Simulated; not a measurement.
Worked example: self-consistent single point of Ru3W (P6_3/mmc, 8 atoms in the cell) in the unnamed code.

Method: PBEsol, PAW files made with PBE (plane waves; the unnamed code).

```
CELL_PARAMETERS angstrom
      5.48625     0.00000     0.00000
     -2.74313     4.75124     0.00000
      0.00000     0.00000     4.36588
ATOMIC_POSITIONS crystal
  Ru 0.16631 0.33263 0.25000
  Ru 0.83369 0.66737 0.75000
  Ru 0.83369 0.16631 0.75000
  Ru 0.16631 0.83369 0.25000
  Ru 0.66737 0.83369 0.25000
  Ru 0.33263 0.16631 0.75000
  W  0.33333 0.66667 0.75000
  W  0.66667 0.33333 0.25000
```

Reference input (self-consistent single point, DFT, LDA (PW92), plane waves, PAW files made with PBE): basis.ecutwfc = 420 eV; kpoints.mp_grid.grid = 4 4 5; hamiltonian.xc = lda; hamiltonian.pseudopotentials = {kind: paw} (an earlier, softer set of the program's PAW files); scf.occupations.method = gaussian; scf.occupations.width = 0.136 eV. This run's input differs from it in these lines:

Unnamed-code input:
```diff
@@ -20,3 +20,3 @@
 hamiltonian:
-  xc: lda
+  xc: pbesol
   pseudopotentials: { paw: { folder: ./paw }, kind: paw }
```

Output, abridged:

```
SCF iter   1: F=—  HF=-55420.090802 eV  |F-HF|=—  |Δ(HF+E_count)|=         —  Δρ=1.27e-1  dr2=2.08e1  ethr=3.10e-3  ⟨swp⟩=5.0  Hψ=3301  notcnv=0
all-band conjugate gradients solve this SCF's bands
preconditioner: auto → Kerker (q_TF=auto, 2.768 Å⁻¹)
SCF iter   2: F=—  HF=-55415.975512 eV  |F-HF|=—  |Δ(HF+E_count)|=    4.12e0  Δρ=6.04e-2  dr2=4.40e0  ethr=3.10e-3  ⟨swp⟩=2.0  Hψ=1685  notcnv=0  defer=58
   [... lines left out ...]
SCF iter   5: F=—  HF=-55414.855937 eV  |F-HF|=—  |Δ(HF+E_count)|=   1.22e-3  Δρ=3.69e-4  dr2=1.18e-4  ethr=6.16e-6  ⟨swp⟩=2.0  Hψ=1143  notcnv=0  defer=58
SCF iter   6: F=—  HF=-55414.855923 eV  |F-HF|=—  |Δ(HF+E_count)|=   1.42e-5  Δρ=5.81e-5  dr2=2.82e-6  ethr=9.55e-8  ⟨swp⟩=2.2  Hψ=1104  notcnv=0  defer=58
SCF iter   7: F=—  HF=-55414.855874 eV  |F-HF|=—  |Δ(HF+E_count)|=   4.91e-5  Δρ=1.73e-5  dr2=4.37e-7  ethr=2.28e-9  ⟨swp⟩=2.0  Hψ=1189  notcnv=0  defer=58
SCF iter   8: F=-55414.855874 eV  HF=-55414.855874 eV  |F-HF|=2.12e-9  |Δ(HF+E_count)|=   5.58e-8  Δρ=1.90e-6  dr2=4.07e-9  ethr=8.06e-11  ⟨swp⟩=9.2  Hψ=3286  notcnv=0
SCF 1 converged in 8 iterations: F = -55414.855874 eV  dr2 = 4.07e-9
Free energy (F): -55414.855874 eV
Internal energy: -55414.772632 eV  (E = F + TS)
E sigma→0 (E₀):  -55414.814253 eV
Entropy (-TS):   -0.083242 eV (-10.405 meV/atom)
Fermi energy:    22.437943 eV
--- Forces (eV/Å), atoms counted from 1 ---
  atom   1  Ru     0.00000001     0.11425491     0.00000000
  atom   2  Ru    -0.00000001    -0.11425491     0.00000000
  atom   3  Ru    -0.09894765     0.05712746     0.00000000
  atom   4  Ru     0.09894765    -0.05712746     0.00000000
  atom   5  Ru    -0.09894766    -0.05712745     0.00000000
  atom   6  Ru     0.09894766     0.05712745     0.00000000
  atom   7  W      0.00000000    -0.00000000     0.00000000
  atom   8  W     -0.00000000     0.00000000     0.00000000
--- Stress (GPa, compression-positive) ---
       -6.895819       0.000000       0.000000
        0.000000      -6.895819       0.000000
        0.000000       0.000000     -10.004989
  P = ⅓ Tr σ = -7.9322 GPa (-79.322 kbar)
  The stress holds the Pulay correction. Without it, at fixed plane waves, as pw.x and ABINIT print it: P = -8.1303 GPa
```

The run converged in 8 iterations. Against the reference run the pressure goes from -13.75 to -7.93 GPa and the largest force goes from 0.120 to 0.114 eV/Å.

The starting cell comes from a database of computed structures (which also holds hypothetical and non-ambient phases and stackings), without a prior relaxation at this level. Its lattice was rescaled by a random factor within 2.5 % of one. Spin polarisation is off. With a pressure of about -8 GPa the cell is away from its equilibrium volume at this level. The unnamed code's pressure includes its estimate of the finite-basis (Pulay) stress.
